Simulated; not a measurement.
A structure of monoclinic HfO2 (0 0 1) on alpha cristobalite (0 0 1), 1 Ti on Hf sites at each interface (film strained to the substrate, started from cuts of the bulks and a machine-learned relaxation; slabs Si8O16 and Hf10Ti2O24, both with two O per cation) off equilibrium:

```xyz
60
Lattice="5.0831 0.0000 -0.0727 0.0000 5.0831 0.0060 0.7973 0.0400 32.4724" Properties=species:S:1:pos:R:3 pbc="T T T"
Si     0.8448     1.3059     5.2396
Si     4.0279     4.2761     1.6890
Si     3.3460     1.7069     3.4220
Si     1.2882     3.8505     7.0174
O      1.2725     2.3399     6.3977
O      1.8246     1.5176     3.9366
O      3.5035     3.1658     2.6971
O      4.4034     1.5852     4.6388
O     -0.1476     4.1732     0.5103
O      0.9227     4.8595     5.7714
O      2.7653     4.2378     7.5492
O      3.6328     0.6200     2.2526
Si     1.1315     1.4271    12.4835
Si     3.8416     4.2603     8.7860
Si     3.6265     1.7224    10.6097
Si     1.6605     4.0512    14.2163
O      1.6527     2.6086    13.4735
O      2.2736     1.2160    11.3358
O      3.4002     3.1737     9.8976
O      4.8410     1.8734    11.6636
O      0.2107     3.9096     8.2123
O      0.8351     5.1096    13.2631
O      3.1142     4.8303    14.4977
O      3.9566     0.6593     9.4147
Hf     2.3420     2.6401    18.1234
Ti     2.6776     0.1728    16.2448
Hf     4.8907     0.5367    18.4383
Hf     5.3041     3.1698    20.6994
O      0.9410     3.9224    18.8286
O      4.1233     4.7982    20.2759
O      3.5063     4.2468    17.5584
O      1.2535     3.9036    15.8141
O      3.7575     2.0724    19.5041
O      1.2721     1.5841    19.8015
O      1.2839     1.1674    17.1843
O      3.7501     1.5628    16.9331
Hf     2.4148     3.5645    23.4432
Hf     2.7820     0.9373    21.2181
Hf     4.9729     1.3606    23.8713
Hf     5.4030     3.9804    26.0812
O      1.0486     4.7827    24.2625
O      4.2472     0.5780    25.6871
O      3.5671     0.1515    23.0021
O      1.6263     4.3586    21.5613
O      3.8951     2.9324    24.7890
O      1.4138     2.4387    25.1317
O      1.3116     2.0186    22.4708
O      3.9057     2.5058    22.1205
Hf     2.5034     4.3822    28.7796
Hf     2.8700     1.7693    26.6110
Hf     5.0780     2.2489    29.3033
Ti     5.3856    -0.2368    30.9738
O      1.2642     0.6653    29.6623
O      4.5985     1.3628    31.1868
O      3.6678     1.0241    28.4029
O      1.7043     0.1233    26.9462
O      4.0457     3.9171    30.1168
O      1.4633     3.4032    30.3129
O      1.3534     2.8392    27.7716
O      3.9518     3.3730    27.4740
```

Level of theory: PBE (plane waves to 420 eV, PAW). Scalar-relativistic, without spin–orbit coupling; the runs are not spin-polarised. Its k-point mesh 5×5×1, Fermi–Dirac width 0.05 eV.

Question: What forces act on the atoms (eV/Å, in the order given), and what is the pressure?

Answer: 
```
atom      Fx      Fy      Fz
----  ------  ------  ------
Si1    0.142   0.033   0.254
Si2    0.421   0.269  -0.831
Si3   -0.107  -0.159   0.290
Si4    0.025   0.140   0.463
O5    -0.003  -0.114  -0.123
O6     0.120   0.033  -0.108
O7    -0.036  -0.012   0.036
O8    -0.111   0.061  -0.173
O9    -0.339  -0.337   1.075
O10   -0.059   0.138  -0.196
O11   -0.174  -0.015  -0.284
O12   -0.001   0.046   0.056
Si13   0.090  -0.071   0.793
Si14  -0.121   0.040   0.663
Si15  -0.025  -0.141   0.852
Si16   0.397   0.113   0.989
O17   -0.069  -0.339  -0.343
O18    0.199   0.018  -0.464
O19   -0.003   0.231  -0.332
O20   -0.236   0.058  -0.409
O21    0.201  -0.038  -0.268
O22   -0.199   0.213  -0.376
O23   -0.286  -0.207  -0.680
O24    0.063  -0.236  -0.415
Hf25  -0.087  -0.137   0.291
Ti26   0.479   0.737   1.079
Hf27  -0.182  -0.157   0.119
Hf28   0.012   0.037   0.099
O29   -0.071   0.106  -0.014
O30    0.064  -0.129  -0.059
O31   -0.116  -0.054  -0.266
O32   -0.016   0.167  -0.594
O33   -0.036   0.055  -0.100
O34    0.026  -0.106  -0.094
O35    0.051  -0.145  -0.257
O36   -0.073  -0.107  -0.458
Hf37   0.035  -0.023  -0.246
Hf38   0.009  -0.006  -0.217
Hf39  -0.047  -0.002  -0.666
Hf40  -0.028  -0.019  -0.605
O41   -0.116   0.158   0.238
O42   -0.048  -0.171   0.311
O43    0.040  -0.142   0.157
O44    0.076   0.159   0.068
O45    0.013   0.100   0.436
O46    0.097  -0.126   0.263
O47   -0.050  -0.118   0.030
O48    0.002   0.100   0.214
Hf49  -0.008   0.013  -0.692
Hf50   0.057   0.039  -0.966
Hf51  -0.108   0.008  -0.699
Ti52   0.042  -0.095  -1.370
O53   -0.242   0.146   0.299
O54    0.044  -0.436   0.336
O55    0.043  -0.174   0.442
O56    0.139   0.136   0.369
O57    0.215   0.184   0.549
O58    0.028   0.258   0.680
O59   -0.127  -0.100   0.370
O60   -0.010   0.120   0.485
```

Pressure: 3.12 GPa.
